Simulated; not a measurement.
The parent structure is HgSe in the zinc blende structure (space group F-43m, No. 216; a = 6.133 Å). Axes: x, y, z lie along the cube axes.

Computed with an electronic-structure code, PBEsol, PAW, cutoff 420 eV, no spin-orbit coupling, earlier PAW set.

For the base:

```
Quantity   Result
--------  -------
Pressure  0.0 GPa
```

One thing is altered: strain tensor (xx, yy, zz, yz, xz, xy) = (+0.39, +0.77, +0.03, −1.44, −0.03, −0.51) %, atoms relaxed at fixed cell.

Task: What does the calculation give for the energy relative to the base, pressure and valley order after the change?

Result: The energy increases by 2.6 meV/atom; the pressure (mean of the normal stresses, compression positive) goes from zero to -0.6 GPa; the valley order (the lowest conduction-band minima on the path, energy above the VBM, named in the base's zone) amounts to Γ 0.02 eV; L along [111] 0.86 eV; L along [1-1-1] 0.94 eV; L along [11-1] 1.07 eV.

With Hg present, leaving out spin-orbit coupling can change the band edges. No phonon test of stability was made. All final runs are without spin polarisation. The base has no gap: its filled and empty bands touch at Γ, and the strain splits them there. The splitting at Γ itself is about 0.05 eV; the 0.02 eV is smaller because the valence-band maximum lies slightly off Γ. It is below the width of the smearing (0.05 eV) and doesn't show that the strained crystal is a semiconductor.
